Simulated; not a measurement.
V_O (ferroelectric LiNbO3 host)

Calculation: PBE, PAW (plane waves to 420 eV). A 2×2×1 supercell of 120 sites was used; the energies come from a 2×2×2 Γ-centred sampling of its zone. Site at the start: the O site. Charged cells carry a point-charge image correction with potential alignment at far atoms. Dielectric constants: PBE linear response of the host. Host gap at this level: 3.53 eV. A cell of this size leaves errors of a few tenths of an eV. PBE underestimates the host's gap, which shifts levels and can delocalise carriers. Spin–orbit coupling is left out. Each state is the lowest found from its start.

Formation energies E_f are given with the Fermi level at the valence-band maximum. Chemical conditions: Li-rich (Δμ(O) = -3.31 eV, bounded by LiNbO2 (P6_3/mmc), Li2O (Fm-3m); only phases computed here count, gases as isolated molecules at 0 K); Nb-rich (Δμ(O) = -3.31 eV, bounded by LiNbO2 (P6_3/mmc), Nb2O5 (C2/c); only phases computed here count, gases as isolated molecules at 0 K); O-rich (Δμ(O) = 0.00 eV, bounded by Li2O2 (P6_3/mmc); only phases computed here count, gases as isolated molecules at 0 K). Reference phases: O: O2 molecule in a box.

| charge | moment (μB) | point group | largest move off a lattice site (Å) | image correction with alignment (eV) | E_f, Li-rich (eV) | E_f, Nb-rich (eV) | E_f, O-rich (eV) | above the lowest spin state (eV) |
|---|---|---|---|---|---|---|---|---|
| +2 | not spin-polarised | C1 | 0.51 | -0.01 | -4.14 | -4.14 | -0.83 | 0.00 |
| +1 | 1.0 | C1 | 0.45 | -0.01 | -0.88 | -0.88 | 2.43 | 0.00 |
| 0† | not spin-polarised | – | 0.44 | 0.00 | 2.48 | 2.48 | 5.79 | 0.00 |
| 0† | fractional | – | 0.41 | 0.00 | 2.49 | 2.49 | 5.79 | 0.01 |
| −1† | quenched | – | 0.40 | 0.03 | – | – | – | 0.00 |

† Not settled in this cell, so no level is given: charge 0: a level filled in part, carriers not clearly localised; charge −1: a level filled in part, carriers not clearly localised.

Point groups are those of the whole cell at tolerances of 0.03 and 0.1 Å ("near" where only the looser one holds); none is given for unsettled states.

Starting moments that weren't kept: charge −1 began with 1 μB and ended with 0.0.

Transition levels above the valence-band maximum: ε(+2/+1) = 3.26 eV. With a charge missing or unsettled, these needn't be thermodynamic levels.

Flagged in the runs: a doubtful potential alignment, a host whose relaxation on this sampling wasn't shown to rest, a strain field that reaches the edge of the cell.

All states together cost about 9 core-hours (a rough figure).
